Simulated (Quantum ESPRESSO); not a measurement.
Troubleshooting Quantum ESPRESSO: a failed run on CoGa (P1, 2 atoms in the cell). The aim is a self-consistent single point with DFT, revPBE, plane waves, PSlibrary PAW (PBE) pseudopotentials.

This input was run:

```fortran
&control
   calculation = 'scf'
   prefix = 'scf'
   outdir = './tmp/'
   pseudo_dir = './'
   tprnfor = .true.
   tstress = .true.
/
&system
   ibrav = 0
   nat = 2
   ntyp = 2
   ecutwfc = 70
   ecutrho = 420
   occupations = 'smearing'
   smearing = 'gauss'
   degauss = 0.0099958
   input_dft = 'revpbe'
/
&electrons
   conv_th = 1.0d-10
/
ATOMIC_SPECIES
Ga    69.7230  Ga.pbe-dn-kjpaw_psl.1.0.0.UPF
Co    58.9332  Co.pbe-n-kjpaw_psl.1.0.0.UPF
ATOMIC_POSITIONS crystal
Ga    0.4943740000    0.5054740000    0.5077660000
Co    0.0056260000   -0.0054740000   -0.0077660000
K_POINTS automatic
8 8 8  0 0 0
CELL_PARAMETERS angstrom
   2.8800000000     0.0000000000     0.0000000000
   0.0000000000     2.8800000000     0.0000000000
   0.0000000000     0.0000000000     2.8800000000
```

Log, with long lists cut:

```
     This program is part of the open-source Quantum ESPRESSO suite
     for quantum simulation of materials; please cite

 %%%%%%%%%%%%%%%%%%%%%%%%%%%%%%%%%%%%%%%%%%%%%%%%%%%%%%%%%%%%%%%%%%%%%%%%%%%%%%
     Error in routine  read_namelists (1):
      bad line in namelist &electrons: "   conv_th = 1.0d-10" (error could be in the previous line)
 %%%%%%%%%%%%%%%%%%%%%%%%%%%%%%%%%%%%%%%%%%%%%%%%%%%%%%%%%%%%%%%%%%%%%%%%%%%%%%

     stopping ...
```

### Question
Read the log: what does the program object to, and what is the fix?

### Answer
The fault is a keyword that the program does not know. The program does not know a key of this name. To fix it, use the program's own name for the key. The program stopped before any SCF iteration.

An input that runs soundly differs in these lines (not the only fix; some lines may just follow from the change or write a value another way):
```diff
-   conv_th = 1.0d-10
+   conv_thr = 1.0d-10
```

With that input, the run converged in 12 iterations: free energy E − TS -5994.2136 eV; Fermi level (on the code's own zero) 14.90 eV; pressure 3.94 GPa; largest force (vector length) 0.417 eV/Å (DFT, revPBE, plane waves, PSlibrary PAW (PBE) pseudopotentials).

On the sound input: the starting cell has typed, rounded lattice constants, without a prior relaxation at this level. Its atoms were displaced at random from the sites of space group no. 221. Spin polarisation is off. With a pressure of about 4 GPa the cell is away from its equilibrium volume at this level.
